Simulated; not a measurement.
Step 3 of the relaxation of N interstitial in bcc W, charge 0: positions (Å) and forces (eV/Å). Method: PBE, PAW (plane waves to 420 eV). 4×4×4 shifted k-points, no spin polarisation. The relaxation began from host sites. No random moves were made, so the site's symmetry is held. Other starts of this defect can end lower.

```
55
Lattice="9.5529 0.0000 0.0000 0.0000 9.5529 0.0000 0.0000 0.0000 9.5529" Properties=species:S:1:pos:R:3:forces:R:3 pbc="T T T"
W     -0.0055    -0.0055     0.0000    0.2190    0.2190    0.0000
W      1.5921     1.5921     1.8927    0.0000    0.0000    0.6424
W     -0.0296    -0.0296     3.2108   -0.0565   -0.0565    0.0091
W      1.5921     1.5921     4.7764    0.0000    0.0000    0.0000
W     -0.0296    -0.0296     6.3420   -0.0565   -0.0565   -0.0091
W      1.5921     1.5921     7.6602    0.0000    0.0000   -0.6424
W     -0.0055     3.1898     0.0000    0.2190   -0.2190    0.0000
W      1.5921     4.8000     1.6079    0.0000   -0.2847    0.0142
W     -0.0296     3.2139     3.2108   -0.0565    0.0565    0.0091
W      1.5921     4.8029     4.7764    0.0000   -0.1957    0.0000
W     -0.0296     3.2139     6.3420   -0.0565    0.0565   -0.0091
W      1.5921     4.8000     7.9449    0.0000   -0.2847   -0.0142
W      0.0055     6.3686     0.0000   -0.0420    0.0000    0.0000
W      1.5921     7.9372     1.6079    0.0000    0.2847    0.0142
W     -0.0140     6.3686     3.1780    0.0671    0.0000    0.0562
W      1.5921     7.9343     4.7764    0.0000    0.1957    0.0000
W     -0.0140     6.3686     6.3749    0.0671    0.0000   -0.0562
W      1.5921     7.9372     7.9449    0.0000    0.2847   -0.0142
W      3.1898    -0.0055     0.0000   -0.2190    0.2190    0.0000
W      4.8000     1.5921     1.6079   -0.2847    0.0000    0.0142
W      3.2139    -0.0296     3.2108    0.0565   -0.0565    0.0091
W      4.8029     1.5921     4.7764   -0.1957    0.0000    0.0000
W      3.2139    -0.0296     6.3420    0.0565   -0.0565   -0.0091
W      4.8000     1.5921     7.9449   -0.2847    0.0000   -0.0142
W      3.1898     3.1898     0.0000   -0.2190   -0.2190    0.0000
W      4.7717     4.7717     1.5717    0.1383    0.1383    0.2354
W      3.2139     3.2139     3.2108    0.0565    0.0565    0.0091
W      4.7984     4.7984     4.7764   -0.0896   -0.0896    0.0000
W      3.2139     3.2139     6.3420    0.0565    0.0565   -0.0091
W      4.7717     4.7717     7.9812    0.1383    0.1383   -0.2354
W      3.1788     6.3686     0.0000    0.0420    0.0000    0.0000
W      4.7717     7.9655     1.5717    0.1383   -0.1383    0.2354
W      3.1983     6.3686     3.1780   -0.0671    0.0000    0.0562
W      4.7984     7.9387     4.7764   -0.0896    0.0896    0.0000
W      3.1983     6.3686     6.3749   -0.0671    0.0000   -0.0562
W      4.7717     7.9655     7.9812    0.1383   -0.1383   -0.2354
W      6.3686     0.0055     0.0000    0.0000   -0.0420    0.0000
W      7.9372     1.5921     1.6079    0.2847    0.0000    0.0142
W      6.3686    -0.0140     3.1780    0.0000    0.0671    0.0562
W      7.9343     1.5921     4.7764    0.1957    0.0000    0.0000
W      6.3686    -0.0140     6.3749    0.0000    0.0671   -0.0562
W      7.9372     1.5921     7.9449    0.2847    0.0000   -0.0142
W      6.3686     3.1788     0.0000    0.0000    0.0420    0.0000
W      7.9655     4.7717     1.5717   -0.1383    0.1383    0.2354
W      6.3686     3.1983     3.1780    0.0000   -0.0671    0.0562
W      7.9387     4.7984     4.7764    0.0896   -0.0896    0.0000
W      6.3686     3.1983     6.3749    0.0000   -0.0671   -0.0562
W      7.9655     4.7717     7.9812   -0.1383    0.1383   -0.2354
W      6.3686     6.3686     0.0000    0.0000    0.0000    0.0000
W      7.9655     7.9655     1.5717   -0.1383   -0.1383    0.2354
W      6.3686     6.3686     3.1539    0.0000    0.0000    0.2791
W      7.9387     7.9387     4.7764    0.0896    0.0896    0.0000
W      6.3686     6.3686     6.3990    0.0000    0.0000   -0.2791
W      7.9655     7.9655     7.9812   -0.1383   -0.1383   -0.2354
N      1.5921     1.5921     0.0000    0.0000    0.0000    0.0000
```

The cell's energy here lies 0.080 eV above the relaxed end, reached after 6 steps.
